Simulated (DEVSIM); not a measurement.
Structure: TiN/SiO2/p-Si capacitor, at 300 K.

| layer (left to right) | material | thickness (nm) | Na (cm⁻³) |
|---|---|---|---|
| 1 | SiO2 | 12.0 | - |
| 2 | Si | 4200 | 1.9e16 |

Metal gate on the left, work function 4.7 eV. Fixed charge at the semiconductor interface 2.4e12 cm⁻² (in units of +e); no interface traps.

The device is made up for the run: typed textbook-type constants, with dimensions and the other settings drawn at random. Values at 300 K.

```
parameter      SiO2       Si
-------------  ----  -------
gap (eV)          9    1.124
affinity (eV)   0.9     4.05
permittivity    3.9     11.7
Nc (cm⁻³)         -  2.86e19
Nv (cm⁻³)         -   3.1e19
```

Simulated with DEVSIM: 1D Poisson equation in equilibrium, Boltzmann statistics, complete ionisation; no quantum confinement or tunnelling. Metal contacts follow the ideal Schottky-Mott rule: no Fermi-level pinning, no interface dipoles.

The substrate doping was swept, all else fixed.

```csv
substrate doping (cm^-3),flat-band voltage (V),minimum of the low-frequency capacitance (μF/cm²),threshold voltage (band bending 2φF) (V)
9.5e14,-1.54,0.0127,-0.91
1.9e15,-1.56,0.0173,-0.87
3.8e15,-1.58,0.0230,-0.82
9.5e15,-1.60,…,…
1.9e16,-1.62,0.0442,-0.64
3.8e16,-1.64,0.0578,-0.51
```

Q: Some entries are withheld; supply them.

A: 
- 9.5e15, minimum of the low-frequency capacitance (μF/cm²): 0.0340
- 9.5e15, threshold voltage (band bending 2φF) (V): -0.73
